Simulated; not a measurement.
Consider FeCo in the CsCl type structure (space group Pm-3m, No. 221; ferromagnetic; relaxed with 0.1 eV smearing).

```xyz
2
Lattice="2.8372 0.0000 0.0000 0.0000 2.8372 0.0000 0.0000 0.0000 2.8372" Properties=species:S:1:pos:R:3 pbc="T T T"
Fe     0.0000     0.0000     0.0000
Co     1.4186     1.4186     1.4186
```

Cartesian axes are those of the cell as printed.

Method: r2SCAN (PAW; 500 eV plane waves; without spin-orbit coupling).

Base values:

```
Property   Result
--------  -------
Pressure  0.0 GPa
```

It is then changed as follows: biaxial strain +0.68 %, plane normal [111], relaxed out of plane (Cartesian); in-plane vectors clamped, the third vector and the atoms free.

**Question.** Predict the new out-of-plane strain.

**Answer.** The out-of-plane strain amounts to -0.32 %.

**Question.** What does the calculation give for the pressure after the change?

**Answer.** The pressure (mean of the normal stresses, compression positive) goes from zero to -2.0 GPa.

Other magnetic orders, which the real material may have, were not ruled out. No phonon test of stability was made.
